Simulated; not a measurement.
Response to strain in MgSe

The parent structure is MgSe in the rock salt structure (space group Fm-3m, No. 225; a = 5.3913 Å). Axes: x, y, z lie along the cube axes.

Strains are applied to the cell and any free atomic positions relax; under biaxial strain the out-of-plane vector relaxes too.

Method: plane-wave PAW DFT at the LDA level (unnamed code 420 eV), no spin-orbit coupling.

| biaxial strain, plane normal [001], relaxed out of plane (%) | band gap (eV) |
|---|---|
| -3 | 1.58 |
| -2.5 | 1.60 |
| -2 | ? |
| -1.5 | 1.64 |
| -1 | 1.67 |
| -0.5 | 1.69 |
| 0 | 1.72 |

Fit E_g = E₀ + Dε (ε in %) to the rows shown and predict the withheld row.

Least squares on the printed values gives E₀ = 1.72 eV, D = 46.2 meV per % of strain (largest residual 0.01 eV); this predicts 1.62 eV, and the run gives 1.62 eV, in agreement.

Whether these cells are dynamically stable was not tested.
